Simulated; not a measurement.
Substrate model: Cu(111), 3x3 cell, 3 layers, lowest layer fixed; cell 7.6 x 7.6 Å at 60°; about 4 Å thick over the host's atoms, 9 atoms held. Level of theory: PBE-D3(BJ) (plane waves to 420 eV, PAW). Sampling: 4x4x1 k points. The slab states were run without spin polarisation. No Hubbard U. Slab thickness, cell and mesh are as stated and are not converged limits. No zero-point or entropy terms are included. Each state was relaxed from one prepared geometry.

One CF2 a cell is brought to Cu(111). Relaxed result near the molecule:

```csv
atom,x (Å),y (Å),z (Å)
Cu(0),3.779,6.554,5.140
Cu(15),5.048,4.365,5.247
C(a0),5.018,4.400,7.121
F(a1),4.229,3.693,7.918
F(a2),5.787,5.130,7.918
```

**Question.** What is the adsorption energy against the free CF2 and the slab before, and how much of it is dispersion?

**Answer.** -1.36 eV (negative: bound); the D3 term gives -0.33 eV of it. Bonds to the surface: Cu(15)-C(a0) 1.87 Å.
